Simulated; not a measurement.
**Response to strain in MgB2**

Take MgB$_{2}$ (space group P6/mmm, No. 191; a = 3.0640 Å, c = 3.4977 Å; relaxed with 0.1 eV smearing) as the base.

Strains are applied to the cell and any free atomic positions relax.

All numbers come from Kohn–Sham DFT with the PBEsol functional, run with PAW and 420 eV plane waves, no spin-orbit coupling.

Notes on the quantities. pressure: mean of the normal stresses, compression positive; energy relative to the base: free energy F.

| variant | pressure | energy relative to the base | shortest interatomic distance |
|---|---|---|---|
| base | 0.0 GPa | 0 meV/atom | 1.769 Å |
| isotropic strain −2.50 % | 13.6 GPa | +28 meV/atom | 1.725 Å |
| isotropic strain −2.00 % | 10.5 GPa | +18 meV/atom | 1.734 Å |
| isotropic strain −1.50 % | 7.7 GPa | +9.7 meV/atom | 1.742 Å |
| isotropic strain −1.00 % | 5.0 GPa | +4.3 meV/atom | 1.751 Å |
| isotropic strain −0.50 % | 2.4 GPa | +1.1 meV/atom | 1.760 Å |
| isotropic strain +1.00 % | -4.4 GPa | +4.0 meV/atom | 1.787 Å |
| isotropic strain +1.50 % | -6.4 GPa | +9.0 meV/atom | 1.796 Å |
| isotropic strain +2.50 % | -10.1 GPa | +24 meV/atom | 1.813 Å |
| isotropic strain +3.00 % | -11.8 GPa | +35 meV/atom | 1.822 Å |

No phonon test of stability was made. All final runs are without spin polarisation.
